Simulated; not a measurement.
Start of a relaxation of CaTiO3/KTaO3 cubic perovskite (001) superlattice Ca5K3Ta4Ti4O24 on CaTiO3, with like interfaces (CaTiO3 held in this type, which need not be the stable form; untilted and non-polar, as the cell's symmetry holds it, where a distortion can lie lower):

```yaml
crystal:
  lattice:
    - [3.88221, 0.00000, 0.00000]
    - [0.00000, 3.88221, 0.00000]
    - [0.00000, 0.00000, 31.88903]
  atoms:
    - { symbol: Ca, position: [0.00000, 0.00000, 0.00000] }
    - { symbol: O, position: [0.50000, 0.50000, 0.00000] }
    - { symbol: Ti, position: [0.50000, 0.50000, 0.06087] }
    - { symbol: O, position: [0.50000, 0.00000, 0.06087] }
    - { symbol: O, position: [0.00000, 0.50000, 0.06087] }
    - { symbol: Ca, position: [0.00000, 0.00000, 0.12174] }
    - { symbol: O, position: [0.50000, 0.50000, 0.12174] }
    - { symbol: Ti, position: [0.50000, 0.50000, 0.18261] }
    - { symbol: O, position: [0.50000, 0.00000, 0.18261] }
    - { symbol: O, position: [0.00000, 0.50000, 0.18261] }
    - { symbol: Ca, position: [0.00000, 0.00000, 0.24348] }
    - { symbol: O, position: [0.50000, 0.50000, 0.24348] }
    - { symbol: Ti, position: [0.50000, 0.50000, 0.30435] }
    - { symbol: O, position: [0.50000, 0.00000, 0.30435] }
    - { symbol: O, position: [0.00000, 0.50000, 0.30435] }
    - { symbol: Ca, position: [0.00000, 0.00000, 0.36522] }
    - { symbol: O, position: [0.50000, 0.50000, 0.36522] }
    - { symbol: Ti, position: [0.50000, 0.50000, 0.42609] }
    - { symbol: O, position: [0.50000, 0.00000, 0.42609] }
    - { symbol: O, position: [0.00000, 0.50000, 0.42609] }
    - { symbol: Ca, position: [0.00000, 0.00000, 0.48697] }
    - { symbol: O, position: [0.50000, 0.50000, 0.48697] }
    - { symbol: Ta, position: [0.50000, 0.50000, 0.54970] }
    - { symbol: O, position: [0.50000, 0.00000, 0.54970] }
    - { symbol: O, position: [0.00000, 0.50000, 0.54970] }
    - { symbol: K, position: [0.00000, 0.00000, 0.61429] }
    - { symbol: O, position: [0.50000, 0.50000, 0.61429] }
    - { symbol: Ta, position: [0.50000, 0.50000, 0.67889] }
    - { symbol: O, position: [0.50000, 0.00000, 0.67889] }
    - { symbol: O, position: [0.00000, 0.50000, 0.67889] }
    - { symbol: K, position: [0.00000, 0.00000, 0.74348] }
    - { symbol: O, position: [0.50000, 0.50000, 0.74348] }
    - { symbol: Ta, position: [0.50000, 0.50000, 0.80808] }
    - { symbol: O, position: [0.50000, 0.00000, 0.80808] }
    - { symbol: O, position: [0.00000, 0.50000, 0.80808] }
    - { symbol: K, position: [0.00000, 0.00000, 0.87267] }
    - { symbol: O, position: [0.50000, 0.50000, 0.87267] }
    - { symbol: Ta, position: [0.50000, 0.50000, 0.93727] }
    - { symbol: O, position: [0.50000, 0.00000, 0.93727] }
    - { symbol: O, position: [0.00000, 0.50000, 0.93727] }
```

Level of theory: PBE (plane waves to 420 eV, PAW). Scalar-relativistic, without spin–orbit coupling; the runs are not spin-polarised. Its k-point mesh 10×10×1, Fermi–Dirac width 0.05 eV.

Held fixed: cell quantities a, b, angles; free forces relaxed under 0.02 eV/Å.

Task: What does it relax into, and how much energy is released?

Result: The energy falls by 0.647 eV, and the end has space group P4/mmm, which the start had and the run cannot lower.

```yaml
crystal:
  lattice:
    - [3.88221, 0.00000, 0.00000]
    - [0.00000, 3.88221, 0.00000]
    - [0.00000, 0.00000, 31.93863]
  atoms:
    - { symbol: Ca, position: [0.00000, 0.00000, 0.00684] }
    - { symbol: O, position: [0.50000, 0.50000, 0.99779] }
    - { symbol: Ti, position: [0.50000, 0.50000, 0.06118] }
    - { symbol: O, position: [0.50000, 0.00000, 0.05835] }
    - { symbol: O, position: [0.00000, 0.50000, 0.05835] }
    - { symbol: Ca, position: [0.00000, 0.00000, 0.12570] }
    - { symbol: O, position: [0.50000, 0.50000, 0.12076] }
    - { symbol: Ti, position: [0.50000, 0.50000, 0.18283] }
    - { symbol: O, position: [0.50000, 0.00000, 0.18177] }
    - { symbol: O, position: [0.00000, 0.50000, 0.18177] }
    - { symbol: Ca, position: [0.00000, 0.00000, 0.24348] }
    - { symbol: O, position: [0.50000, 0.50000, 0.24348] }
    - { symbol: Ti, position: [0.50000, 0.50000, 0.30414] }
    - { symbol: O, position: [0.50000, 0.00000, 0.30519] }
    - { symbol: O, position: [0.00000, 0.50000, 0.30519] }
    - { symbol: Ca, position: [0.00000, 0.00000, 0.36126] }
    - { symbol: O, position: [0.50000, 0.50000, 0.36620] }
    - { symbol: Ti, position: [0.50000, 0.50000, 0.42578] }
    - { symbol: O, position: [0.50000, 0.00000, 0.42861] }
    - { symbol: O, position: [0.00000, 0.50000, 0.42861] }
    - { symbol: Ca, position: [0.00000, 0.00000, 0.48013] }
    - { symbol: O, position: [0.50000, 0.50000, 0.48917] }
    - { symbol: Ta, position: [0.50000, 0.50000, 0.55200] }
    - { symbol: O, position: [0.50000, 0.00000, 0.54888] }
    - { symbol: O, position: [0.00000, 0.50000, 0.54888] }
    - { symbol: K, position: [0.00000, 0.00000, 0.61568] }
    - { symbol: O, position: [0.50000, 0.50000, 0.61482] }
    - { symbol: Ta, position: [0.50000, 0.50000, 0.67993] }
    - { symbol: O, position: [0.50000, 0.00000, 0.67908] }
    - { symbol: O, position: [0.00000, 0.50000, 0.67908] }
    - { symbol: K, position: [0.00000, 0.00000, 0.74348] }
    - { symbol: O, position: [0.50000, 0.50000, 0.74348] }
    - { symbol: Ta, position: [0.50000, 0.50000, 0.80704] }
    - { symbol: O, position: [0.50000, 0.00000, 0.80789] }
    - { symbol: O, position: [0.00000, 0.50000, 0.80789] }
    - { symbol: K, position: [0.00000, 0.00000, 0.87129] }
    - { symbol: O, position: [0.50000, 0.50000, 0.87214] }
    - { symbol: Ta, position: [0.50000, 0.50000, 0.93496] }
    - { symbol: O, position: [0.50000, 0.00000, 0.93808] }
    - { symbol: O, position: [0.00000, 0.50000, 0.93808] }
```
